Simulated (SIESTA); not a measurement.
Input and output of a self-consistent single point for SbAs (R3m, 2 atoms in the cell) (SIESTA).

Computed with LDA PW92, numerical atomic orbitals DZP, PseudoDojo LDA standard norm-conserving potentials (rewritten from UPF to PSML) (SIESTA).

```yaml
crystal:
  lattice:
    - [2.03272, 1.17359, 3.71659]
    - [-2.03272, 1.17359, 3.71659]
    - [0.00000, -2.34718, 3.71659]
  atoms:
    - { symbol: Sb, position: [0.22910, 0.22910, 0.22910] }
    - { symbol: As, position: [0.77090, 0.77090, 0.77090] }
```

Reference input (self-consistent single point, DFT, GGA PBEsol, numerical atomic orbitals DZP, PseudoDojo PBEsol standard norm-conserving potentials (rewritten from UPF to PSML)): XC.functional = GGA; XC.authors = PBEsol; potentials = PseudoDojo PBEsol standard; PAO.BasisSize = DZP; PAO.EnergyShift = 0.01 Ry; MeshCutoff = 400 Ry; kgrid.MonkhorstPack = 7 7 7; OccupationFunction = FD; ElectronicTemperature = 1160.45 K; MaxSCFIterations = 150; SCF.Mixer.Method = Pulay; SCF.Mixer.Weight = 0.1. This run's input differs from it in these lines:

```diff
@@ -1,2 +1,2 @@
-# files in the folder: Sb.psml As.psml (PseudoDojo PBEsol standard)
+# files in the folder: Sb.psml As.psml (PseudoDojo LDA standard)
 SystemName  SbAs
@@ -22,4 +22,4 @@
 
-XC.functional                GGA
-XC.authors                   PBEsol
+XC.functional                LDA
+XC.authors                   PW92
 PAO.BasisSize                DZP
```

Log, with long lists cut:

```
        iscf     Eharris(eV)        E_KS(eV)     FreeEng(eV)     dDmax    Ef(eV) dHmax(eV)
   scf:    1    -5351.304966    -5349.331495    -5349.340219  0.606292 -3.166996  3.592681
   scf:    2    -5349.476709    -5349.406482    -5349.415151  0.013922 -3.198706  2.970063
   scf:    3    -5349.588712    -5349.533799    -5349.541935  0.053449 -3.345048  0.999037
   scf:    4    -5349.548253    -5349.547378    -5349.555369  0.037169 -3.419620  0.132876
   scf:    5    -5349.546116    -5349.546766    -5349.554754  0.001168 -3.420636  0.169551
   scf:    6    -5349.549773    -5349.549023    -5349.557107  0.004904 -3.415014  0.013431
   scf:    7    -5349.548790    -5349.548929    -5349.557031  0.002133 -3.408455  0.058990
   scf:    8    -5349.549073    -5349.549026    -5349.557113  0.001865 -3.412604  0.001248
   scf:    9    -5349.549027    -5349.549026    -5349.557113  0.000078 -3.412891  0.001529
   scf:   10    -5349.549026    -5349.549026    -5349.557113  0.000032 -3.412823  0.000173
SCF Convergence by DM+H criterion
max |DM_out - DM_in|         :     0.0000319325
max |H_out - H_in|      (eV) :     0.0001731200
SCF cycle converged after 10 iterations

Using DM_out to compute the final energy and forces

siesta: E_KS(eV) =            -5349.5490

siesta: E_KS - E_eggbox =     -5349.5490

siesta: Atomic forces (eV/Ang):
     1    0.000000   -0.000001    0.543618
     2    0.000000    0.000001   -0.542542
   Tot    0.000000    0.000000    0.001077
   Max    0.543618
   Res    0.313548    sqrt( Sum f_i^2 / 3N )
   Max    0.543618    constrained

Stress tensor Voigt[x,y,z,yz,xz,xy] (kbar):       10.71       10.71       29.23        0.00       -0.00        0.00
(Free)E + p*V (eV/cell)    -5350.1176
Target enthalpy (eV/cell)    -5349.5571

siesta: Program's energy decomposition (eV):
siesta: FreeEng =     -5349.557113

   [... lines left out ...]
siesta:     0.006683   -0.000000    0.000000
siesta:     0.000000    0.006684    0.000000
siesta:    -0.000000    0.000000    0.018243

siesta: Cell volume =         53.197185 Ang**3

siesta: Pressure (static):
siesta:                Solid            Molecule  Units
siesta:          -0.00011476          0.00010913  Ry/Bohr**3
siesta:          -0.01053669          0.01002017  eV/Ang**3
siesta:         -16.88163396         16.05408710  kBar
```

The run converged in 10 iterations. Against the reference run the pressure goes from -0.39 to -1.69 GPa, the largest force goes from 0.627 to 0.544 eV/Å and the gap on the mesh goes from 0.083 to 0.087 eV. That is no proof of a true gap: the 7 × 7 × 7 mesh leaves out the zone-boundary points L and T, near which the semimetals As and Sb have their electron and hole pockets, so the bands may still overlap.

The starting cell comes from a database of computed structures (which also holds hypothetical and non-ambient phases and stackings), without a prior relaxation at this level. Spin-orbit coupling is off. Values carry the incompleteness of an atom-centred basis.
